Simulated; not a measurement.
# VPbO3 under a change: biaxial strain −1.68 %, plane normal [001], relaxed out of plane

The parent structure is VPbO3 (space group P4mm, No. 99; a = 3.751 Å, c = 4.732 Å; ferromagnetic). Axes: x, y, z lie along a, b, c of the conventional cell.

It is then changed as follows: compressive biaxial strain of 1.68 % in the plane normal to [001], as in epitaxy on a mismatched substrate; the out-of-plane cell vector and the atoms relax.

Method: PBEsol, without spin-orbit coupling. k-mesh 12×12×10 (Γ-centred); smearing 0.05 eV (Fermi–Dirac).

The space group is still P4mm (No. 99) and the shortest interatomic distance goes up by 0.008 Å, from 1.660 Å to 1.668 Å. The pressure (mean of the normal stresses, compression positive) goes from zero to 2.0 GPa and the band gap stays zero. The magnetic state is still ferromagnetic and the out-of-plane strain comes out as +2.80 % (rough).

Cost of the whole job for the changed cell (relaxation, final SCF and bands): very roughly 15 core-minutes.

The magnetic state is the one reached from the starting moments; the real material's order can differ, and small cells can't hold many antiferromagnetic ones. Without a gap, meshes like the base's 12×12×10 leave anisotropic stresses uncertain by several tenths of a GPa, and small strain energies with them. Stability against distortions was not tested. No Hubbard U is applied, and correlation can decide whether such a compound is a metal.
